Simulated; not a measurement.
Here is the system:

```
NaOH
1.0
    1.67631    -5.43238     0.07782
    1.71060     5.44311    -0.06642
    0.01129    -0.04466     3.40595
Na H O
2 2 2
Cartesian
  1.71787   1.70561   2.52279
  1.68034  -1.73955   0.89456
  1.73128   4.97649   2.51585
  1.66693  -5.01043   0.90151
  1.70459  -4.03712   0.89112
  1.69362   4.00318   2.52623
```

No spin polarisation.

The values are results of PBEsol (PAW, scalar-relativistic without spin-orbit coupling), not measurements. Settings: 10×10×10 k-points, 0.05 eV Fermi–Dirac smearing.

### Question
Estimate the stress (xx, yy, zz, yz, xz, xy; compression positive).

### Answer
(0.25, 0.04, -0.79, 0.40, -0.19, 0.02) GPa.

### Question
Estimate the space group.

### Answer
P-1 (No. 2).

The cells carry an imposed strain or load. Stability against distortions was not tested. The cell was made from NaOH (space group Cmcm, No. 63; a cell from a computed database, its experimental status unchecked; layered, stacked along the Cartesian y axis) by this change: strain tensor (xx, yy, zz, yz, xz, xy) = (−0.51, −0.10, +1.05, −1.33, +0.34, +0.32) %. No dispersion term is included in the PBEsol runs.
